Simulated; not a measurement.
## Step by step: surface energy of the La(0001) slab, the mean of its two faces

Subject: the surface energy of the La(0001) slab, the mean of its two faces. Reaction: 7 La (P6₃/mmc) → cell A. The crystal here is simple hcp (two atoms a cell, stacked ABAB), not the double-hcp form that lanthanum takes at room temperature, which has the same space group.

A: a slab of La (P6₃/mmc) cut along (0001), 7 atoms, hexagonal cell of 3.78 Å (12.4 Å²), symmetry P-6m2, 18.2 Å thick under 16 Å of vacuum, in-plane vectors held at the crystal's; planes from bottom to top: La × 7; all atoms within 0.5 Å of the crystal's sites, so no reconstruction; spin state with PBE: run without spin.

Setting: static, neutral cells (PAW) whose structures rest at the PBE level. The program runs with its PAW set soft_1. A dispersion term (D3(BJ), or D4 for r2SCAN) was computed beside these levels and is taken off wherever the name lacks it. The runs are scalar-relativistic, without spin-orbit coupling.

Total energies of the cells in eV, at zero smearing width. They compare only within one column; the weights balance every element.

| cell | atoms | weight | PBE |
|---|---|---|---|
| A: La(0001) slab | 7 | +1 | -43750.82099 |
| La (P6₃/mmc) | 2 | −7/2 | -12500.55301 |

PBE: (-43750.82099) − 7/2 × (-12500.55301) = 1.1145 eV; dividing by 2 × 12.378 Å² and converting at 16.022 J/m² per eV/Å² gives 0.72 J/m².
